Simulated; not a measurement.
The parent structure is BN in the h-BN type structure (space group P6_3/mmc, No. 194; layered, stacked along the Cartesian z axis).

```
BN
1.0
    2.50644     0.00000     0.00000
   -1.25322     2.17064     0.00000
    0.00000     0.00000     6.61469
B N
2 2
Direct
  0.33333   0.66667   0.25000
  0.66667   0.33333   0.75000
  0.33333   0.66667   0.75000
  0.66667   0.33333   0.25000
```

Cartesian axes are those of the cell as printed.

The values are results of PBE-D3(BJ) (plane waves to 420 eV, PAW, no spin-orbit coupling), not measurements.

Modification: uniaxial strain ε_xx = −0.88 %, all other strain components held at zero; the atoms relax in the strained cell.

Predict the stress tensor and what it implies for the stiffness.

Stress of the strained cell less that of the base (GPa, compression positive):
```
   7.92    0.00    0.00
   0.00    1.81    0.00
   0.00    0.00   -0.02
```

Then −Δσ_ii/ε with ε = -0.0088 gives relaxed-ion elastic constants: C11 ≈ 900 GPa and C12 ≈ 206 GPa.

No phonon test of stability was made.

The program is a code for electronic structure.
